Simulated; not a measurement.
By hand: formation energy of V_Al in Al (fcc, Fm-3m)

Consider the formation energy of V_Al in Al (fcc, Fm-3m). Reaction: 31 Al (fcc) → cell A.

A: a supercell of 32 sites of Al (fcc, Fm-3m) with one empty Al site amid 12 Al; spin state with PBE: run without spin.

Setting: static, neutral cells (PAW) whose structures rest at the PBE level. The program runs with its PAW set soft_1. Other levels take these structures. The lattices are those relaxed with PBE, so at other levels the solids can be strained, which adds to the spread. Larger cells are relaxed from a start prepared with the learned potential CHGNet, on a coarser mesh till forces fall under 0.03 eV/Å, which some starts already meet. Space groups of crystals are read within 0.01 Å. Mesh and cell size may move defect energies by 0.1 eV or more. Cell A has symmetry Pm-3m within 0.02 Å and got no random move, so less symmetric positions, which may lie lower, weren't tried.

Total energies of the cells in eV, at zero smearing width. They compare only within one column; the weights balance every element.

```tsv
cell	atoms	weight	r2SCAN+D4	RPBE
A: Al:V_Al	31	+1	-16755.24905	-16753.04541
Al (fcc)	32	−31/32	-17296.66434	-17294.02621
```

r2SCAN+D4: (-16755.24905) − 31/32 × (-17296.66434) = 0.895 eV.

RPBE: (-16753.04541) − 31/32 × (-17294.02621) = 0.542 eV.

What follows from the r2SCAN+D4 value: With the reservoirs of the reaction as written, and without entropy terms or charged states, the share of sites that hold the defect in equilibrium is exp(−0.89 eV/k_BT) = 3.3×10^-5 at 1000 K.
